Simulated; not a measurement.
A geometry from early in the relaxation of the (115) surface of diamond, 2 pairs of surface atoms bonded, H on both atoms of one pair (paired C at depth 0.7 Å) alone (bottom of the slab: built like the top, H on every dangling bond, free).

```yaml
crystal:
  lattice:
    - [5.05093, 0.00000, 0.00000]
    - [1.26273, 6.56136, 0.00000]
    - [0.00000, 0.00000, 27.00000]
  atoms:
    - { symbol: C, position: [0.90653, 0.00345, 0.33839] }
    - { symbol: C, position: [0.59067, 0.00550, 0.33840] }
    - { symbol: C, position: [0.45212, 0.22506, 0.35671] }
    - { symbol: C, position: [0.93661, 0.22174, 0.35665] }
    - { symbol: C, position: [0.00040, 0.63028, 0.36449] }
    - { symbol: C, position: [0.68431, 0.63210, 0.36454] }
    - { symbol: C, position: [0.55111, 0.85368, 0.38155] }
    - { symbol: C, position: [0.02242, 0.85223, 0.38160] }
    - { symbol: C, position: [0.18617, 0.25249, 0.38695] }
    - { symbol: C, position: [0.68444, 0.26630, 0.38940] }
    - { symbol: C, position: [0.63547, 0.48425, 0.40803] }
    - { symbol: C, position: [0.12451, 0.47547, 0.40694] }
    - { symbol: C, position: [0.27863, 0.88521, 0.41097] }
    - { symbol: C, position: [0.77675, 0.89334, 0.41628] }
    - { symbol: C, position: [0.72118, 0.11560, 0.43367] }
    - { symbol: C, position: [0.22319, 0.10722, 0.43212] }
    - { symbol: C, position: [0.36839, 0.51967, 0.43811] }
    - { symbol: C, position: [0.87236, 0.51707, 0.44059] }
    - { symbol: C, position: [0.81548, 0.74004, 0.45932] }
    - { symbol: C, position: [0.31405, 0.74188, 0.45754] }
    - { symbol: C, position: [0.46115, 0.14802, 0.46485] }
    - { symbol: C, position: [0.96489, 0.14808, 0.46485] }
    - { symbol: C, position: [0.90741, 0.37037, 0.48409] }
    - { symbol: C, position: [0.40741, 0.37037, 0.48409] }
    - { symbol: C, position: [0.55556, 0.77778, 0.49046] }
    - { symbol: C, position: [0.05555, 0.77778, 0.49046] }
    - { symbol: C, position: [0.00000, 0.00000, 0.50955] }
    - { symbol: C, position: [0.50000, 0.00000, 0.50955] }
    - { symbol: C, position: [0.64815, 0.40741, 0.51591] }
    - { symbol: C, position: [0.14815, 0.40741, 0.51591] }
    - { symbol: C, position: [0.09259, 0.62963, 0.53500] }
    - { symbol: C, position: [0.59259, 0.62963, 0.53500] }
    - { symbol: C, position: [0.74074, 0.03704, 0.54137] }
    - { symbol: C, position: [0.24074, 0.03704, 0.54137] }
    - { symbol: C, position: [0.18343, 0.25865, 0.56069] }
    - { symbol: C, position: [0.68670, 0.25929, 0.56051] }
    - { symbol: C, position: [0.83416, 0.66626, 0.56759] }
    - { symbol: C, position: [0.33290, 0.66650, 0.56651] }
    - { symbol: C, position: [0.27584, 0.89000, 0.58495] }
    - { symbol: C, position: [0.77981, 0.88776, 0.58729] }
    - { symbol: C, position: [0.92388, 0.30071, 0.59307] }
    - { symbol: C, position: [0.42750, 0.29153, 0.59175] }
    - { symbol: C, position: [0.37423, 0.51212, 0.61019] }
    - { symbol: C, position: [0.87089, 0.52278, 0.61392] }
    - { symbol: C, position: [0.02355, 0.93040, 0.61863] }
    - { symbol: C, position: [0.51340, 0.92218, 0.61742] }
    - { symbol: C, position: [0.46139, 0.13938, 0.63659] }
    - { symbol: C, position: [0.96273, 0.15344, 0.63846] }
    - { symbol: C, position: [0.12101, 0.55529, 0.64482] }
    - { symbol: C, position: [0.60226, 0.56011, 0.64322] }
    - { symbol: C, position: [0.46442, 0.77803, 0.66151] }
    - { symbol: C, position: [0.14870, 0.77840, 0.66159] }
    - { symbol: C, position: [0.20557, 0.19195, 0.66787] }
    - { symbol: C, position: [0.68821, 0.20668, 0.66443] }
    - { symbol: C, position: [0.55388, 0.40265, 0.69186] }
    - { symbol: C, position: [0.24221, 0.39671, 0.67865] }
    - { symbol: H, position: [0.98981, 0.96592, 0.30053] }
    - { symbol: H, position: [0.52648, 0.96717, 0.30055] }
    - { symbol: H, position: [0.42156, 0.33165, 0.32473] }
    - { symbol: H, position: [0.91444, 0.32632, 0.32439] }
    - { symbol: H, position: [0.08115, 0.59795, 0.32635] }
    - { symbol: H, position: [0.61922, 0.59782, 0.32650] }
    - { symbol: H, position: [0.52931, 0.81321, 0.69932] }
    - { symbol: H, position: [0.06708, 0.81250, 0.69949] }
```

Slab: 64 atoms, 10.9 Å thick at the start with caps and adatoms (thin: gaps and levels are the slab's own); k 5x4x1, smearing 0.025 eV, dipole-corrected; one frame; no symmetry held; no spin, no spin-orbit, no U.

### Question
Which of the free atoms feel forces over three tenths of the largest in PBE, and what are they? Held atoms (counted from 1): 23, 24, 25, 26, 27, 28, 29, 30, 31, 32, 33, 34.

### Answer


```
atom  Fx (eV/Å)     Fy     Fz
----  ---------  -----  -----
C55       -0.10  -2.61  -5.19
C56        0.70  -3.44   1.57
C53        0.99   3.10  -0.86
C54       -1.39   2.29   0.71
C47        0.66  -1.78   1.81
C50       -1.19   0.16   2.26
C49        0.37   1.95   0.00
```
